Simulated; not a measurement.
**Amorphous Al28O45B2**

The cell was made by melting and quenching with the CHGNet potential and then relaxed with DFT. O atoms were pushed apart under 1.9 Å during the dynamics, to hinder bonds among them. The hot cell started wider than the set density and was brought back towards it in steps. It is the lowest in DFT energy of 2 quenches. It is a model cell: composition and starting density were chosen by hand, and all elements were melted together. No dispersion term was used.

Methods: PBE, scalar-relativistic without spin-orbit coupling; r2SCAN, scalar-relativistic without spin-orbit coupling; HSE06, scalar-relativistic without spin-orbit coupling. Geometry, pressure, stress and energy are those of the PBE run. Its sampling: a 2×2×2 Γ-centred mesh; Fermi-Dirac width 0.02 eV; no spin polarisation. Other functionals are single points at the zone centre (r2SCAN at 500 eV; exact exchange cut at the cell's faces), free to take moments where seeds were set. At PBE the levels at the filled edge of the gap are localised (band-tail or defect states), and the nearest spread-out levels lie 3.9 eV apart at the zone centre.

| Item | Value |
|---|---|
| Number of atoms in the cell | 75 |
| Density (volume relaxed, without dispersion) | 2.99 g/cm³ |
| Volume per atom | 11.07 Å³ |
| Pressure on a 2×2×2 Γ-centred mesh | -0.01 GPa |
| Largest force and stress component on that mesh (the relaxation ran on the zone centre alone) | 0.05 eV/Å and 0.1 GPa |
| Energy relative to corundum + B2O3 (P3_121) (lowest mix at this level among the phases computed, not always the ambient ones) | 0.154 eV/atom |
| Level gap on a 2×2×2 Γ-centred mesh (PBE) | 3.16 eV |
| Level gap at the zone centre (PBE) | 3.18 eV |
| Level gap at the zone centre (r2SCAN) | 3.79 eV |
| Level gap at the zone centre (HSE06) | 4.88 eV |

Bonds are counted up to Al-Al 2.66 Å, Al-O 2.28 Å, Al-B 2.25 Å, O-O 1.58 Å, O-B 1.80 Å, B-B 1.97 Å. Two cations that share two anions don't count as bonded, nor two that share one unless they lie closer than Al-Al 2.59 Å, Al-B 2.19 Å, B-B 1.80 Å.

Mean coordination of Al by anions: 4.54 (15 with 4, 11 with 5, 2 with 6)
Mean coordination of O: 2.96 (4 with 2, 39 with 3, 2 with 4)
Mean coordination of B by anions: 3.00 (2 with 3)
Mean Al-O bond: 1.850 Å (spread 0.091 Å, 127 counted)
Mean O-B bond: 1.379 Å (spread 0.025 Å, 6 counted)

Its density started from a set value of 3.01 g/cm³. Cooling (nominally 280 K/ps over its main leg) ran many orders faster than in experiment, which tends to leave more defects and strain. A cell of this size samples the disorder only roughly. Volume and shape were free in the relaxation.
